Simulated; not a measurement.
What x(Ca) = 0.25, 8 atoms, P-4m2 does to BeS

Base system: BeS in the zinc blende structure (space group F-43m, No. 216; a = 4.8760 Å).

The other end (x = 1) is CaS in the zinc blende structure (space group F-43m, No. 216): 31.30 Å³/atom, gap 3.64 eV. This end is hypothetical, since CaS normally crystallises in the rock salt structure.

It is then changed as follows: a fraction x = 0.25 of the Be sites is given to Ca, ordered in a cell of 8 atoms (starting symmetry P-4m2) and fully relaxed.

Calculations: PBE (plane waves to 420 eV, PAW, no spin-orbit coupling). k-mesh 9×9×3 (Γ-centred); smearing 0.05 eV (Fermi–Dirac), for the changed cell.

| quantity | base | changed | shift |
|---|---|---|---|
| density | 2.35 g/cm³ | 2.28 g/cm³ | -0.07 g/cm³ |
| shortest interatomic distance | 2.111 Å | 2.152 Å | +0.040 Å |
| band gap | 3.15 eV | 2.32 eV | -0.83 eV |
| gap character (in this cell's own zone, which can be folded) | – | indirect, Z → M | – |
| electron mass (principal values) | 0.29, 0.29, 0.84 mₑ | 1.1 mₑ | – |
| mixing energy (against both ends in the zinc blende structure) | – | +141 meV/atom | – |
| deviation of the volume from the linear (Vegard-type) interpolation | – | -5.0 % | – |
| bowing parameter b of this ordering, from Eg = (1−x)Eg(0) + x Eg(1) − b x(1−x) | – | 5.1 eV | – |
| mean first-shell distances | – | Be–S 2.152 Å (end compound 2.111 Å), Ca–S 2.645 Å (end compound 2.729 Å) | – |

These are small ordered cells, not random alloys; other orderings at the same x differ. Effective masses come from finite differences of ±0.01 Å⁻¹. No symmetry-breaking start was tried, so stability is untested. Labels are those of the standard path for the cell's own space group.

The program is a code for electronic structure.
